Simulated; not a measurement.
## Carrier properties of C (I4_1/amd)

Consider the following.

```yaml
crystal:
  lattice:
    - [0.00000, 1.77483, 1.79585]
    - [1.77483, 0.00000, 1.79585]
    - [1.77483, 1.77483, 0.00000]
  atoms:
    - { symbol: C, position: [0.00000, 0.00000, 0.00000] }
    - { symbol: C, position: [0.25000, 0.25000, 0.25000] }
```

Method: PBE, rigid bands (plane waves, PAW, scalar-relativistic). Condition of this run: uniaxial stress along [001] of -11 GPa (compression positive) (the target of the relaxation). How the cell was made: cell and atoms relaxed with PBEsol, then loaded as said.

* **band gap**: 3.99 eV
* **electron conductivity mass (300 K, dilute)**: 0.50 (x), 0.50 (y), 0.30 (z) mₑ
* **hole conductivity mass (300 K, dilute)**: 0.52 (x), 0.52 (y), 0.35 (z) mₑ
* **effective density of states N_c (300 K)**: 3.9e19 cm⁻³
* **effective density of states N_v (300 K)**: 2.1e19 cm⁻³
* **density-of-states mass, electrons**: 1.33 mₑ
* **density-of-states mass, holes**: 0.90 mₑ
* **Seebeck coefficient, n-type 1e19 cm⁻³, 300 K**: -331 μV/K
* **best n-type power factor at 300 K for τ = 10 fs (best axis; densities from 1e16 to 1e21 cm⁻³ tried, whether or not they can be reached)**: 21 μW/(cm·K²) at 1e20 cm⁻³
* **Seebeck coefficient, p-type 1e19 cm⁻³, 300 K**: 282 μV/K
* **best p-type power factor at 300 K for τ = 10 fs (best axis; densities from 1e16 to 1e21 cm⁻³ tried, whether or not they can be reached)**: 9.1 μW/(cm·K²) at 3e20 cm⁻³

Rigid bands; masses and Seebeck coefficients take one relaxation time τ for all states and one kind of carrier; polarons and phonon drag are left out. Spin-orbit coupling is left out. Geometry: cell and atoms relaxed with PBEsol.
